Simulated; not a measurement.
Bi2Te3: response to strain

Consider Bi2Te3 in the Bi2Te3 type structure (space group R-3m, No. 166; a = 4.387 Å, c = 30.286 Å (hexagonal axes)). Axes: x lies along a and z along c of the hexagonal cell.

Strains are applied to the cell and any free atomic positions relax; under biaxial strain the out-of-plane vector relaxes too.

Levels (PAW): PBE-D3(BJ) (420 eV, no spin-orbit coupling); r2SCAN+rVV10 (500 eV, no SOC).

The base cell above is that of PBE-D3(BJ); each level relaxes its own structures.

Notes on the quantities. pressure: mean of the normal stresses, compression positive.

```csv
case,"pressure, PBE-D3(BJ)","pressure, r2SCAN+rVV10"
"biaxial strain −1.69 %, plane normal [001], relaxed out of plane",7.5 kbar,…
"biaxial strain +0.66 %, plane normal [001], relaxed out of plane",-2.8 kbar,-2.9 kbar
isotropic strain +3.56 %,-26.6 kbar,-23.3 kbar
tensor shear ε_xy = −0.85 %,0.1 kbar,…
tensor shear ε_xz = +3.67 %,7.0 kbar,4.8 kbar
```

Question: Some entries are withheld; estimate them.

Answer: 
- biaxial strain −1.69 %, plane normal [001], relaxed out of plane, pressure, r2SCAN+rVV10: 8.1 kbar
- tensor shear ε_xy = −0.85 %, pressure, r2SCAN+rVV10: 0.0 kbar

The two levels differ by at most about 3.4 kbar. They put the cases in the same order.

No phonon test of stability was made.
